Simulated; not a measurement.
Start from Ti2InB2 (space group P-6m2, No. 187; a = 3.056 Å, c = 7.829 Å; a layered ternary boride that has been synthesised; relaxed cell).

Computed with PBEsol, without spin-orbit coupling.

One change was made to it. Results:

| quantity | base | after |
|---|---|---|
| shortest interatomic distance | 1.764 Å | 1.748 Å |
| density | 6.09 g/cm³ | 6.27 g/cm³ |
| c/a ratio | 2.562 | 2.554 |

### Question
Which of these changes matches the shifts?
A) pressure −1 GPa
B) pressure 0.3 GPa
C) pressure 10 GPa
D) pressure 1.5 GPa
E) pressure 5 GPa

### Answer
E, pressure 5 GPa. For comparison, the shortest interatomic distance in the other runs: pressure 1.5 GPa gives 1.759 Å; pressure 10 GPa gives 1.735 Å; pressure 0.3 GPa gives 1.763 Å; pressure −1 GPa gives 1.768 Å.

Load acts through the strain it causes; cell and atoms are relaxed under it. No phonon test of stability was made. Competing high-pressure phases were not computed. All final runs are without spin polarisation. An odd electron count without spin: Ti2InB2.
